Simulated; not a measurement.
## HfC: biaxial strain +3.00 %, plane normal [001], relaxed out of plane

Base system: HfC in the rock salt structure (space group Fm-3m, No. 225; a = 4.651 Å; relaxed with 0.1 eV smearing). Axes: x, y, z lie along the cube axes.

Now apply this change: tensile biaxial strain of 3.00 % in the plane normal to [001], as in epitaxy on a mismatched substrate; the out-of-plane cell vector and the atoms relax.

Calculations: unnamed code, PBE, PAW, cutoff 420 eV, spin-orbit coupling left out. Γ-centred 21×21×21 mesh, Fermi–Dirac width 0.1 eV.

* **Volume per atom**: 13.19 Å³ (base 12.58 Å³)
* **Space group**: I4/mmm (No. 139) (base Fm-3m (No. 225))
* **Shortest interatomic distance**: 229.9 pm (base 232.6 pm)
* **Energy relative to the base (free energy F)**: +36 meV/atom
* **Band gap**: zero (base zero)
* **Out-of-plane strain**: -1.16 %
* **Ratio −ε⊥/ε∥**: 0.39

Whether these cells are dynamically stable was not tested. The final runs are not spin-polarised.
